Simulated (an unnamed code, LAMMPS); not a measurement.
## Si well of 8 atomic layers along [001] in random Si0.8Ge0.2, interfaces graded over 4 layers

Cell 16.58 × 16.58 × 43.98 Å, Si496Ge80, 576 atoms. Prepared with Tersoff's 1989 multicomponent potential (SiCGe.tersoff) (LAMMPS): minimisation. 

That structure was relaxed on with PBE, support functions at accuracy medium on the grid of 370 eV (unnamed code). Basis: localised support functions (accuracy medium) on a full density matrix. k-points: zone centre alone; occupations: Fermi-Dirac, 0.010 eV; spin polarisation not allowed. Scalar-relativistic, no spin-orbit coupling.

The cell is the same and held fixed in both steps (the classical minimum is at -2.7 GPa in it), so only the atoms' places can change.

What do a few DFT steps change in the classical structure?

The energy falls by 0.2 meV an atom over 2 steps; atoms move by 0.008 Å root mean square, 0.02 Å at most. Forces of about 0.03 eV/Å remain on some atoms, so this isn't yet the full DFT minimum.
| quantity | classical minimum | after DFT steps |
|---|---|---|
| 4-fold atoms (%) | 100.0 | 100.0 |
| spread of bond angles (°) | 0.7 | 0.9 |
